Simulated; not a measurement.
## ZnSe: response to strain

Consider ZnSe in the zinc blende structure (space group F-43m, No. 216; a = 5.733 Å). Axes: x, y, z lie along the cube axes.

Strains are applied to the cell and any free atomic positions relax; under biaxial strain the out-of-plane vector relaxes too.

The values are results of Kohn–Sham DFT with the PBE functional, run with PAW and 420 eV plane waves, no spin-orbit coupling, earlier PAW set, not measurements.

Notes on the quantities. energy relative to the base: free energy F.

```json
[
 {"change": "base", "volume per atom": "23.55 Å³", "electron mass": "0.089 mₑ (at Γ)", "energy relative to the base": "0 meV/atom"},
 {"change": "biaxial strain −4.63 %, plane normal [001], relaxed out of plane", "volume per atom": "22.52 Å³", "electron mass": "0.10 mₑ out of plane, 0.091 mₑ in plane (at Γ)", "energy relative to the base": "+26 meV/atom"},
 {"change": "biaxial strain −1.58 %, plane normal [001], relaxed out of plane", "volume per atom": "23.22 Å³", "electron mass": "0.092 mₑ (at Γ)", "energy relative to the base": "+2.8 meV/atom"},
 {"change": "biaxial strain +0.85 %, plane normal [110], relaxed out of plane", "volume per atom": "23.82 Å³", "electron mass": "0.087 mₑ (at Γ)", "energy relative to the base": "+1.2 meV/atom"},
 {"change": "isotropic strain −0.49 %", "volume per atom": "23.21 Å³", "electron mass": "0.092 mₑ (at Γ)", "energy relative to the base": "+0.9 meV/atom"},
 {"change": "isotropic strain +0.87 %", "volume per atom": "24.17 Å³", "electron mass": "?", "energy relative to the base": "+2.8 meV/atom"},
 {"change": "isotropic strain +3.34 %", "volume per atom": "25.99 Å³", "electron mass": "?", "energy relative to the base": "+37 meV/atom"},
 {"change": "uniaxial strain ε_yy = −1.76 %", "volume per atom": "23.14 Å³", "electron mass": "0.093 mₑ (at Γ)", "energy relative to the base": "?"},
 {"change": "uniaxial strain ε_zz = −4.05 %", "volume per atom": "22.60 Å³", "electron mass": "0.097 mₑ (at Γ)", "energy relative to the base": "+9.9 meV/atom"},
 {"change": "tensor shear ε_yz = +2.84 %", "volume per atom": "23.53 Å³", "electron mass": "–", "energy relative to the base": "+8.8 meV/atom"}
]
```

Q: What belongs in the blanks?

A: 
- isotropic strain +0.87 %, electron mass: 0.084 mₑ (at Γ)
- isotropic strain +3.34 %, electron mass: 0.069 mₑ (at Γ)
- uniaxial strain ε_yy = −1.76 %, energy relative to the base: +1.8 meV/atom

A biaxial case was relaxed in a doubled cell and then solved in the primitive one. The levels and masses belong to the bands next to the band gap. Masses are band curvatures over ±0.01 Å⁻¹ around the edge. Stability against distortions was not tested.
